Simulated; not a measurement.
```cif
data_ClCs
_chemical_formula_sum 'Cs1 Cl1'
_space_group_name_H-M_alt 'P 1'
_space_group_IT_number 1
_cell_length_a 5.00272
_cell_length_b 5.00272
_cell_length_c 5.00272
_cell_angle_alpha 60.000
_cell_angle_beta 60.000
_cell_angle_gamma 60.000
loop_
_space_group_symop_operation_xyz
  'x, y, z'
loop_
_atom_site_label
_atom_site_type_symbol
_atom_site_fract_x
_atom_site_fract_y
_atom_site_fract_z
_atom_site_occupancy
Cs1 Cs 0.00000 0.00000 0.00000 1
Cl1 Cl 0.50000 0.50000 0.50000 1
```

The cell is a database entry relaxed within its symmetry; it need not be the phase found at ambient conditions.

**Question.** By how much do the lattice constants and the volume change from 300 K to 425 K (the quasi-harmonic free energy, DFT at the PBE level), and how far does the bulk modulus soften?

**Answer.** a by 0.93 %, the volume by 2.82 %; B_T goes from 8.7 to 6.7 GPa. Whether this phase is the stable one at each condition was not tested.
